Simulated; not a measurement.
PbSe (Cmcm, No. 63, 4 atoms in the cell; start mp-1063670; high-pressure phase)

Level of theory: PBEsol (PAW).

Settings: plane-wave cutoff 520 eV, 8×8×8 k mesh, Fermi–Dirac smearing 0.01 eV, scalar-relativistic PAW data made under PBE.

Cell (relaxed at this level):

Space group Cmcm (No. 63); a = 4.2367 Å, b = 11.8173 Å, c = 4.4173 Å, α = β = γ = 90.00°

| atom | site | symmetry | x | y | z |
|---|---|---|---|---|---|
| Pb | 4c | m2m | 0.0000 | 0.6278 | 0.2500 |
| Se | 4c | m2m | 0.0000 | 0.1336 | 0.7500 |
(The calculation used a cell of 4 atoms; values per cell refer to that cell.)

```yaml
band_gap: 0.63 eV
direct gap at Γ: 4.79 eV
```

Spin–orbit coupling is not included; with these elements it can move the gap by several tenths of an eV or more.

Static lattice: no zero-point or thermal effects.

A start named mp-… is a Materials Project structure, which need not be a measured phase.
